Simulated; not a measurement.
For Si (model structure: the 8-atom diamond cell with one atom removed, P-43m, No. 215, 7 atoms in the cell), LDA (plane waves, PAW) gives:

```
Quantity                    Value
-------------------  ------------
lattice parameter a       4.955 Å
bulk modulus             86.7 GPa
cohesive energy      4.94 eV/atom
```

**Question.** What does r²SCAN (PAW) give for the same quantities?

**Answer.** 
- lattice constant a: 5.293 Å (goes up by 6.8 %)
- bulk modulus: 42.4 GPa (decreases by 51 %)
- cohesive energy: 4.21 eV/atom (drops by 0.73 eV/atom)

Changes are worked out from the printed values. They compare two differently relaxed structures: the four atoms around the vacancy at the origin sit at (x, x, x) and its images, with x = 0.190 in LDA (drawn in towards the vacancy) and 0.239 in r²SCAN (close to their diamond sites). They are not the usual shifts between these functionals for one and the same structure.

Unless a cell is named, each level is at its own relaxed cell (LDA 17.37, r²SCAN 21.18 Å³/atom).

Caveats: the bulk modulus is −V dP/dV from two relaxed cells at ±2 % in volume (LDA, r²SCAN). The program's density-functional and Hartree–Fock values are scalar-relativistic unless marked +SOC, with PAW data made under PBE.

A model structure was made by putting elements into a prototype or built by hand; it is no filed structure, need not be a known phase, and can be a saddle point held by its symmetry.
